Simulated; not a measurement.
Step 3 of a relaxation of a melt-quenched model of amorphous Si30N41Al. It is a model cell: composition and starting density were chosen by hand, and all elements were melted together.

```xyz
72
Lattice="9.3425 -0.1900 -0.0464 -0.1900 9.2671 0.0461 -0.0464 0.0461 9.3503" Properties=species:S:1:pos:R:3 pbc="T T T"
Si     5.4434     1.9361     7.7460
Si     3.0449     0.1776     7.3188
Si     3.5245     4.1662     7.4659
Si     1.8074     7.8847     3.6571
Si     1.4045     5.5981     5.6662
Si     5.5705     6.2512     9.2103
Si     3.5796     5.4145     4.5102
Si     8.7292     7.9207     5.5925
Si     4.2327     2.3418     3.3090
Si     0.5450     7.5922     7.7187
Si     1.8654     1.3041     4.3731
Si     9.2707     1.9873     1.7048
Si     4.4507     1.5935     0.5527
Si     7.8044     6.5483     1.7667
Si     4.2732     9.0037     4.7256
Si     2.3869     3.5105     2.3540
Si     3.3759     6.2859     1.7482
Si     1.5834     7.4284     0.6874
Si     6.9026     1.4595     0.9234
Si     5.7210     4.7143     6.7307
Si     6.6399     2.1324     3.7484
Si     8.8646     8.6913     2.5596
Si     7.7712     5.9017     8.3140
Si     1.2480     2.7936     6.8551
Si     8.3456     3.5679     6.1974
Si     6.0238     8.4061     6.9241
Si     8.3422     0.8568     7.8776
Si     6.2733     6.9251     4.3139
Si     6.4779     4.4725     3.9522
Si     5.4907     8.2347     2.1056
N      3.9585     1.1785     8.3290
N      4.7258     5.2837     8.0868
N      2.6668     9.2162     4.2720
N      5.8986     2.4983    -0.0243
N      1.8940     8.3482     8.4445
N      7.3439     3.2420     4.8600
N      3.3968     4.9254     2.8065
N      6.6676     0.7527     7.3553
N      6.9910     7.9040     5.4888
N      0.6063     4.0968     5.7579
N      2.5148     7.7926     2.0899
N      0.7148     1.0934     2.8477
N      0.3881     6.8456     6.2132
N      5.4066     5.4617     5.0502
N      8.8538     8.7210     7.1829
N      2.0058     1.3337     6.2240
N      4.2867     8.6427     6.4311
N      2.2023     6.4573     4.4138
N      2.1044     3.5319     8.1582
N      7.4004     4.7652     7.0375
N      6.5115     7.2119     8.0920
N      0.0894     6.1737     8.6394
N      2.9864     4.9901     6.0716
N      2.6463     2.7893     3.9665
N      4.9015     7.7558     3.6957
N      8.9271     2.2913     7.1932
N      0.8604     3.6159     1.5178
N      4.8761     3.1930     6.7163
N      5.2473     1.1826     4.1648
N      5.5149     0.4510     1.3044
N      8.5023     1.0818     0.2819
N      0.1000     8.2455     4.1000
N      7.2782     5.8440     3.3469
N      4.8819     6.9028     1.1958
N      7.1323     5.5282     0.5315
N      2.3921     5.8997     0.4476
N      7.6551     1.9384     2.4020
N      5.5635     3.3780     3.1068
N     -0.0156     7.6087     1.4458
N      3.4698     2.2760     1.7176
N      7.2050     8.1353     2.3175
Al     1.1619     4.7116     9.2925
```

Method: PBE, scalar-relativistic without spin-orbit coupling (plane waves to 420 eV, PAW). Sampling: the zone centre alone; Fermi-Dirac width 0.02 eV; no spin polarisation.

Problem. List the forces that the calculation returns.

Solution. 
```csv
atom,Fx,Fy,Fz
Si1,-0.02,0.04,0.03
Si2,-0.06,-0.09,0.22
Si3,0.03,0.10,-0.01
Si4,-0.06,-0.04,-0.06
Si5,0.10,0.08,-0.04
Si6,-0.06,-0.06,-0.05
Si7,0.15,0.06,-0.05
Si8,-0.12,0.06,-0.02
Si9,-0.09,-0.12,0.11
Si10,0.06,0.02,0.00
Si11,0.02,0.08,0.10
Si12,-0.04,-0.01,0.01
Si13,-0.04,0.02,0.07
Si14,0.19,-0.15,0.01
Si15,-0.15,0.12,0.13
Si16,0.06,0.18,0.08
Si17,0.00,-0.03,0.08
Si18,-0.35,-0.24,-0.21
Si19,-0.08,-0.01,-0.04
Si20,-0.01,0.08,-0.05
Si21,0.01,0.07,-0.06
Si22,0.10,0.15,0.04
Si23,-0.25,-0.05,0.04
Si24,-0.04,-0.01,-0.04
Si25,0.03,-0.06,0.02
Si26,-0.05,0.08,0.13
Si27,-0.03,0.04,0.03
Si28,0.34,0.03,-0.20
Si29,-0.12,0.01,0.22
Si30,0.02,0.01,-0.22
N31,0.00,-0.05,-0.11
N32,-0.06,-0.11,0.12
N33,0.07,0.00,0.02
N34,0.08,-0.03,-0.03
N35,0.09,0.08,-0.13
N36,-0.08,0.06,0.04
N37,0.00,0.01,0.02
N38,0.00,-0.11,0.05
N39,0.02,0.10,-0.07
N40,-0.04,-0.09,-0.03
N41,0.03,0.05,-0.02
N42,-0.13,-0.15,0.04
N43,-0.04,0.04,0.10
N44,-0.01,-0.10,0.04
N45,0.03,-0.04,0.05
N46,-0.10,0.11,-0.15
N47,0.12,-0.05,-0.08
N48,-0.12,-0.09,0.17
N49,-0.02,0.03,0.03
N50,0.04,0.02,0.05
N51,0.03,-0.01,-0.10
N52,0.17,0.22,0.02
N53,0.00,-0.03,-0.09
N54,0.02,-0.10,-0.10
N55,-0.09,-0.22,0.07
N56,-0.03,0.00,-0.05
N57,0.02,-0.07,0.01
N58,0.02,-0.04,-0.03
N59,0.08,-0.06,-0.02
N60,-0.03,0.03,0.11
N61,0.02,-0.01,-0.03
N62,0.04,-0.08,-0.03
N63,-0.07,-0.03,-0.13
N64,0.16,0.11,-0.06
N65,0.01,0.15,0.04
N66,0.09,0.02,0.02
N67,0.14,0.04,0.00
N68,0.12,0.08,-0.15
N69,-0.08,0.00,0.12
N70,-0.01,0.00,-0.15
N71,-0.12,0.10,0.11
Al72,0.10,-0.12,0.07
```
(forces in eV/Å)
